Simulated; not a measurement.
Consider ZrN in the rock salt structure (space group Fm-3m, No. 225; a = 4.586 Å; relaxed with 0.1 eV smearing). Axes: x, y, z lie along the cube axes.

Level of theory: r2SCAN (PAW, without spin-orbit coupling).

One thing is altered: uniaxial strain ε_xx = +2.53 %, all other strain components held at zero, atoms relaxed at fixed cell.

Problem. Predict the stress tensor and what it implies for the stiffness.

Solution. Stress of the strained cell less that of the base (GPa, compression positive):
```
  -12.0     0.0     0.0
    0.0    -2.8     0.0
    0.0     0.0    -2.8
```

Then −Δσ_ii/ε with ε = 0.0253 gives secant stiffness values (nonlinear terms included at this strain): C11 ≈ 476 GPa, C12 ≈ 111 GPa and C13 ≈ 111 GPa.

As a check, the harmonic strain energy −½ V₀ Δσ:ε is 11 meV/atom; the computed energy rise is 12 meV/atom.

Whether these cells are dynamically stable was not tested. All final runs are without spin polarisation.
